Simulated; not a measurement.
Response to strain in TiSi2

The reference is TiSi₂ (space group Cmcm, No. 63; a = 3.546 Å, b = 13.563 Å, c = 3.580 Å). Axes: x, y, z lie along a, b, c of the conventional cell.

Strains are applied to the cell and any free atomic positions relax; under biaxial strain the out-of-plane vector relaxes too; under stress the whole cell relaxes.

The values are results of PBE (plane waves to 420 eV, PAW, spin-orbit coupling left out), not measurements.

Notes on the quantities. energy relative to the base: free energy F.

| variant | energy relative to the base | volume per atom | space group |
|---|---|---|---|
| base | 0 meV/atom | 14.35 Å³ | Cmcm (No. 63) |
| biaxial strain +4.21 %, plane normal [001], relaxed out of plane | – | 15.25 Å³ | Cmcm (No. 63) |
| uniaxial strain ε_yy = −0.35 % | +0.1 meV/atom | 14.30 Å³ | Cmcm (No. 63) |
| tensor shear ε_yz = +0.55 % | +0.7 meV/atom | 14.35 Å³ | C2/m (No. 12) |
| tensor shear ε_xy = +2.90 % | +17 meV/atom | 14.34 Å³ | P2_1/m (No. 11) |
| uniaxial stress, 3 GPa tension along x | ___ | 14.45 Å³ | Cmcm (No. 63) |
| uniaxial stress, 5 GPa compression along z | +4.2 meV/atom | ___ | Cmcm (No. 63) |

**Question.** Complete the table.

**Answer.** 
- uniaxial stress, 3 GPa tension along x, energy relative to the base: +1.9 meV/atom
- uniaxial stress, 5 GPa compression along z, volume per atom: 14.23 Å³

Without a gap, meshes like the base's 14×14×13 leave anisotropic stresses uncertain by several tenths of a GPa, and small strain energies with them. Stability under load was not tested beyond the relaxation. All final runs are without spin polarisation.

The program is an electronic-structure code.
